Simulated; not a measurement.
ZrN, response to strain

Base system: ZrN in the rock salt structure (space group Fm-3m, No. 225; a = 4.595 Å; relaxed with 0.1 eV smearing). Axes: x, y, z lie along the cube axes.

Strains are applied to the cell and any free atomic positions relax; under biaxial strain the out-of-plane vector relaxes too.

All numbers come from PBE, without spin-orbit coupling.

Candidates:
(a) biaxial strain +1.17 %, plane normal [001], relaxed out of plane
(b) tensor shear ε_xy = +2.93 %
(c) tensor shear ε_yz = −0.89 %
(d) uniaxial strain ε_xx = +2.53 %

Notes on the quantities. energy relative to the base: free energy F.

### Question
Order them by energy relative to the base, highest first.

### Answer
(b) tensor shear ε_xy = +2.93 % (+16 meV/atom), (d) uniaxial strain ε_xx = +2.53 % (+12 meV/atom), (a) biaxial strain +1.17 %, plane normal [001], relaxed out of plane (+5.9 meV/atom), (c) tensor shear ε_yz = −0.89 % (+1.5 meV/atom)

Whether these cells are dynamically stable was not tested. All final runs are without spin polarisation. An odd electron count without spin: ZrN.
